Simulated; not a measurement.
The (100) surface of rutile-type MgF2 in its 1x1 cell (cut with top plane Mg, bottom plane Mg), relaxed from an ideal cut (the real face may reconstruct), outermost plane spacing 0.92 Å in the ideal cut (one of several cuts of this face), with 1 Mg a cell over the bulk's ratio

The numbers are results of PBE (plane waves to 420 eV, PAW), not measurements.

Slab: 16 atoms, F10Mg6, 11.7 Å thick at the start; k 8x6x1, smearing 0.025 eV, dipole-corrected; all atoms relaxed; symmetry of the start imposed; no spin, no spin-orbit, no U.

The ionisation potential (bulk valence edge below the top vacuum level) is 9.98 eV and the electron affinity (the ionisation potential less the bulk band gap) comes out as 3.14 eV. The slab itself is metallic, since its extra Mg leaves electrons in partly filled bands. The highest filled level on this k-mesh lies 4.47 eV below the top vacuum level (the Fermi level of a denser mesh can differ by some tenths of an eV) and the energy released by relaxation is 0.005 eV. The cost comes out as around 100 core-seconds (rough).
